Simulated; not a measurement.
```cif
data_Al4As4
_chemical_formula_sum 'As4 Al4'
_space_group_name_H-M_alt 'F-43m'
_space_group_IT_number 216
_space_group_name_Hall 'F -4 2 3'
_cell_length_a 5.52044
_cell_length_b 5.52044
_cell_length_c 5.52044
_cell_angle_alpha 90.000
_cell_angle_beta 90.000
_cell_angle_gamma 90.000
loop_
_atom_site_label
_atom_site_type_symbol
_atom_site_symmetry_multiplicity
_atom_site_Wyckoff_symbol
_atom_site_fract_x
_atom_site_fract_y
_atom_site_fract_z
_atom_site_occupancy
As1 As 4 d 0.75000 0.75000 0.75000 1
Al1 Al 4 a 0.00000 0.00000 0.00000 1
```
(The calculation used a cell of 2 atoms; values per cell refer to that cell.)

Dynamical quadrupoles are not included, which affects long acoustic waves in this non-centrosymmetric crystal. The pressure is 5 GPa. The structure is held there; whether it is the stable one at that pressure was not tested.

By how much do the lattice constants and the volume change from 300 K to 725 K (quasi-harmonic approximation, LDA functional, plane-wave PAW), and how far does the bulk modulus soften?

a by 0.11 %, the volume by 0.33 %; B_T goes from 92.7 to 88.4 GPa. The crystal is held in this phase throughout; melting and phase transitions are not modelled.
